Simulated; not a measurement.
Consider the surface energy of the Ga(010) slab, the mean of its two faces. Reaction: 8 Ga (Cmce) → cell A.

Cell A: a slab of Ga (Cmce) cut along (010), 8 atoms, square cell of 4.58 Å (21.0 Å²), symmetry Pbcm, 6.3 Å thick under 16 Å of vacuum, in-plane vectors held at the crystal's; planes from bottom to top: Ga2 × 4; all atoms within 0.5 Å of the crystal's sites, so no reconstruction; spin state with PBE: run without spin, k-point mesh 8×8×1.
```yaml
crystal:
  lattice:
    - [4.58221, 0.00000, 0.00000]
    - [0.00000, 4.58244, 0.00000]
    - [0.00000, 0.00000, 22.28078]
  atoms:
    - { symbol: Ga, position: [0.50000, 0.66418, 0.64033] }
    - { symbol: Ga, position: [0.50000, 0.41319, 0.53624] }
    - { symbol: Ga, position: [0.50000, 0.16418, 0.35967] }
    - { symbol: Ga, position: [0.50000, 0.91319, 0.46376] }
    - { symbol: Ga, position: [0.00000, 0.58681, 0.46376] }
    - { symbol: Ga, position: [0.00000, 0.33582, 0.35967] }
    - { symbol: Ga, position: [0.00000, 0.08681, 0.53624] }
    - { symbol: Ga, position: [0.00000, 0.83582, 0.64033] }
```

Reference: Ga (Cmce), 4 atoms in the cell, a perfect crystal on lattice vectors that match the other cells', k-point mesh 8×8×10 on the run's own vectors.

Plane-wave PAW calculations with the program, its default PAW set, cutoff 420 eV, 500 eV for r2SCAN. The structures are at rest with PBE, within the held lattices; other levels are single points on them. Neutral cells; Fermi-Dirac smearing of at most 0.10 eV in the solids, energies taken to zero width. The lattices are those relaxed with PBE, so at other levels the solids can be strained, which adds to the spread. Larger cells are relaxed on a coarser mesh till forces fall under 0.03 eV/Å, which some starts already meet. A dispersion term (D3(BJ), or D4 for r2SCAN) was computed beside these levels and is taken off wherever the name lacks it. Nuclei at rest; no vibrational terms. The structures are the rest points that the relaxations reached, not proven lowest. Values are for these cell sizes.

Q: What value does r2SCAN give?

A: 1.04 J/m², for 8 Ga (Cmce) → cell A.

Q: How does the value move with the functional?

A: 
```tsv
Method	value (J/m²)	less r2SCAN
PBE	0.89	-0.15
```

The levels span 0.15 J/m², from PBE (0.89) to r2SCAN (1.04).
